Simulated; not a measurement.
The parent structure is Nb in the bcc (W type) structure (space group Im-3m, No. 229; a = 3.2713 Å).

Computed with an electronic-structure code, PBEsol, PAW, cutoff 420 eV, spin-orbit coupling left out.

One change was made to it. Results:

```
quantity                             base        after
-----------------------------  ----------  -----------
density                        8.81 g/cm³  13.94 g/cm³
shortest interatomic distance     2.833 Å      3.023 Å
```

Task: Which change produced these results?
(A) Nb → Hf
(B) Nb → Sb
(C) Nb → Ta

Result: A, Nb → Hf. For comparison, the density in the other runs: Nb → Sb gives 7.79 g/cm³; Nb → Ta gives 17.00 g/cm³.

No phonon test of stability was made. For Sb in this form, whether it has been made was not checked. The final runs are not spin-polarised. This is not the structure that Hf has at room temperature and ambient pressure. This is not the structure that Sb has at room temperature and ambient pressure.
